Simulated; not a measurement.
Start of a relaxation of (Hf,Ce)O2 alloy cell CeHfO4 (polar orthorhombic (Pca2_1) start), prepared with a machine-learned potential:

```yaml
crystal:
  lattice:
    - [5.43051, 0.00000, 0.00000]
    - [0.00000, 10.51925, 0.00000]
    - [0.00000, 0.00000, 5.34526]
  atoms:
    - { symbol: Hf, position: [0.54364, 0.36284, 0.25479] }
    - { symbol: Ce, position: [0.50555, 0.88109, 0.30956] }
    - { symbol: Hf, position: [0.95636, 0.36284, 0.75479] }
    - { symbol: Ce, position: [0.99445, 0.88109, 0.80956] }
    - { symbol: Hf, position: [0.45636, 0.13716, 0.75479] }
    - { symbol: Ce, position: [0.49445, 0.61891, 0.80956] }
    - { symbol: Hf, position: [0.04364, 0.13716, 0.25479] }
    - { symbol: Ce, position: [0.00555, 0.61891, 0.30956] }
    - { symbol: O, position: [0.80039, 0.47859, 0.02596] }
    - { symbol: O, position: [0.82418, 0.99444, 0.14181] }
    - { symbol: O, position: [0.69961, 0.47859, 0.52596] }
    - { symbol: O, position: [0.67582, 0.99444, 0.64181] }
    - { symbol: O, position: [0.19961, 0.02141, 0.52596] }
    - { symbol: O, position: [0.17582, 0.50556, 0.64181] }
    - { symbol: O, position: [0.30039, 0.02141, 0.02596] }
    - { symbol: O, position: [0.32418, 0.50556, 0.14181] }
    - { symbol: O, position: [0.30603, 0.25725, 0.47817] }
    - { symbol: O, position: [0.25940, 0.75549, 0.55771] }
    - { symbol: O, position: [0.19397, 0.25725, 0.97818] }
    - { symbol: O, position: [0.24060, 0.75549, 0.05771] }
    - { symbol: O, position: [0.69397, 0.24275, 0.97818] }
    - { symbol: O, position: [0.74059, 0.74451, 0.05771] }
    - { symbol: O, position: [0.80603, 0.24275, 0.47817] }
    - { symbol: O, position: [0.75940, 0.74451, 0.55771] }
```

Method: PBE (plane waves to 420 eV, PAW). Spin–orbit coupling is left out; the runs are not spin-polarised; cerium has no Hubbard term. Its k-point mesh 4×2×4, Fermi–Dirac width 0.01 eV.

Held fixed: nothing of the cell; free forces relaxed under 0.03 eV/Å.

Question: What does it relax into, and how much energy is released?

Answer: The energy falls by 0.239 eV, and the end has space group Pca2_1, which the start had and the run cannot lower.

```yaml
crystal:
  lattice:
    - [5.59233, 0.00000, 0.00000]
    - [0.00000, 10.49356, 0.00000]
    - [0.00000, 0.00000, 5.38644]
  atoms:
    - { symbol: Hf, position: [0.56306, 0.36964, 0.26115] }
    - { symbol: Ce, position: [0.51459, 0.87922, 0.32190] }
    - { symbol: Hf, position: [0.93694, 0.36964, 0.76115] }
    - { symbol: Ce, position: [0.98541, 0.87922, 0.82190] }
    - { symbol: Hf, position: [0.43694, 0.13036, 0.76115] }
    - { symbol: Ce, position: [0.48541, 0.62078, 0.82190] }
    - { symbol: Hf, position: [0.06306, 0.13036, 0.26115] }
    - { symbol: Ce, position: [0.01459, 0.62078, 0.32190] }
    - { symbol: O, position: [0.81041, 0.48675, 0.04591] }
    - { symbol: O, position: [0.82629, 0.99916, 0.13452] }
    - { symbol: O, position: [0.68959, 0.48675, 0.54591] }
    - { symbol: O, position: [0.67371, 0.99916, 0.63452] }
    - { symbol: O, position: [0.18959, 0.01325, 0.54591] }
    - { symbol: O, position: [0.17371, 0.50084, 0.63452] }
    - { symbol: O, position: [0.31041, 0.01325, 0.04591] }
    - { symbol: O, position: [0.32629, 0.50084, 0.13452] }
    - { symbol: O, position: [0.35920, 0.23575, 0.43892] }
    - { symbol: O, position: [0.27026, 0.75210, 0.56559] }
    - { symbol: O, position: [0.14080, 0.23575, 0.93892] }
    - { symbol: O, position: [0.22974, 0.75210, 0.06559] }
    - { symbol: O, position: [0.64080, 0.26425, 0.93892] }
    - { symbol: O, position: [0.72974, 0.74790, 0.06559] }
    - { symbol: O, position: [0.85920, 0.26425, 0.43892] }
    - { symbol: O, position: [0.77026, 0.74790, 0.56559] }
```
